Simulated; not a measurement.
## NaMgF3: pressure series

Take NaMgF3 in the cubic perovskite structure (space group Pm-3m, No. 221; a cell from a computed database, its experimental status unchecked) as the base.

```yaml
crystal:
  lattice:
    - [3.95505, 0.00000, 0.00000]
    - [0.00000, 3.95505, 0.00000]
    - [0.00000, 0.00000, 3.95505]
  atoms:
    - { symbol: Na, position: [0.00000, 0.00000, 0.00000] }
    - { symbol: Mg, position: [0.50000, 0.50000, 0.50000] }
    - { symbol: F, position: [0.50000, 0.50000, 0.00000] }
    - { symbol: F, position: [0.00000, 0.50000, 0.50000] }
    - { symbol: F, position: [0.50000, 0.00000, 0.50000] }
```

Cell and atoms are relaxed at each pressure.

The values are results of PBE/PAW, no spin-orbit coupling, not measurements.

```
P (GPa)  V (Å³/atom)
-------  -----------
-1.98         12.759
-0.99         12.557
3.00          11.891
6.98          11.375
14.99         10.598
30.00          9.622
50.00          8.777
99.99          7.544
```

Q: Fit a third-order Birch–Murnaghan equation of state.

A: Least squares on P(V) = (3B₀/2)[(V₀/V)^(7/3) − (V₀/V)^(5/3)]·[1 + (3/4)(B₀′ − 4)((V₀/V)^(2/3) − 1)] gives V₀ = 12.37 Å³/atom, B₀ = 70 GPa and B₀′ = 4.2.

Between the base and pressure 7 GPa the gap moves from 5.92 eV to 6.33 eV, a mean slope of 58 meV/GPa.

Load acts through the strain it causes; cell and atoms are relaxed under it. Whether these cells are dynamically stable was not tested. No other phases were tried under pressure. Many cubic perovskites are stable only at high temperature; tilts and polar distortions were not tested.
